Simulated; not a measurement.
A computed series for Pt: response to strain

Consider Pt in the fcc (Cu type) structure (space group Fm-3m, No. 225; relaxed with 0.1 eV smearing).

```
Pt
1.0
    0.00000     1.97088     1.97088
    1.97088     0.00000     1.97088
    1.97088     1.97088     0.00000
Pt
1
Direct
  0.00000   0.00000   0.00000
```

Cartesian axes are those of the cell as printed.

Strains are applied to the cell and any free atomic positions relax; under biaxial strain the out-of-plane vector relaxes too.

Computed with plane-wave PAW DFT at the r2SCAN level (unnamed code 500 eV), without spin-orbit coupling.

Candidates:
(a) biaxial strain −3.00 %, plane normal [001], relaxed out of plane
(b) biaxial strain −2.50 %, plane normal [001], relaxed out of plane
(c) biaxial strain −1.50 %, plane normal [001], relaxed out of plane

Question: Order them by out-of-plane strain, highest first.

Answer: (a) biaxial strain −3.00 %, plane normal [001], relaxed out of plane (+4.29 %), (b) biaxial strain −2.50 %, plane normal [001], relaxed out of plane (+3.56 %), (c) biaxial strain −1.50 %, plane normal [001], relaxed out of plane (+2.14 %)

Whether these cells are dynamically stable was not tested. The final runs are not spin-polarised.
